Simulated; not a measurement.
Adsorption energy and surface dipole of F on the unreconstructed (0001) surface of Nb2AlC (top plane Al), one in a 1x1 cell, started at the site 'top Al', worked from the runs' numbers; total energies count from the potentials' own zero.

All values below come from PBE (plane waves to 420 eV, PAW).

Set-up: 10 atoms, 13.9 Å thick at the start under the adsorbate; mesh 10x10x1; 0.1 eV smearing; dipole correction on; 4 atoms held, the rest relaxed; symmetry of the start imposed; no spin, no spin-orbit, no U, no dispersion correction.

| quantity | value |
|---|---|
| slab with the adsorbate | -21136.226 eV |
| clean slab, same cell and mesh | -20326.328 eV |
| reference, ½ F2(g) | -805.593 eV |
| area of the cell | 8.42 Å² |
| shift of the top vacuum level on adsorption | 4.720 eV |

### Question
What is the adsorption energy against this reference?

### Answer
E(slab + adsorbate) − E(slab) − E(reference) = -4.30 eV, so the adsorbate is more stable on the surface than in the reference, at a coverage of 11.88 a nm².

### Question
What dipole does the adsorbate add along the outward normal (Helmholtz relation, ε₀ = 0.005526 e/(V·Å))?

### Answer
p = −ε₀·A·ΔV = -0.220 e·Å = -1.05 D; its negative end points to the vacuum, which raises the vacuum level.
